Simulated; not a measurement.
Start from CaPb (space group P4/mmm, No. 123; a = 3.5807 Å, c = 4.5879 Å; a cell from a computed database, its experimental status unchecked). Axes: x, y, z lie along a, b, c of the conventional cell.

All numbers come from Kohn–Sham DFT with the r2SCAN functional, run with PAW and 500 eV plane waves, scalar-relativistic without spin-orbit coupling.

Base values:

- Pressure: 0.0 GPa

Modification: tensor shear ε_yz = −1.75 % (engineering shear γ = -0.0350), atoms relaxed at fixed cell.

### Question
How does this affect the energy relative to the base and pressure?

### Answer
The energy grows by 2.2 meV/atom; the pressure (mean of the normal stresses, compression positive) stays essentially unchanged (0.0 GPa against 0.1 GPa).

Without a gap, meshes like the base's 13×13×10 leave anisotropic stresses uncertain by several tenths of a GPa, and small strain energies with them. The cells carry an imposed strain or load. No phonon test of stability was made.
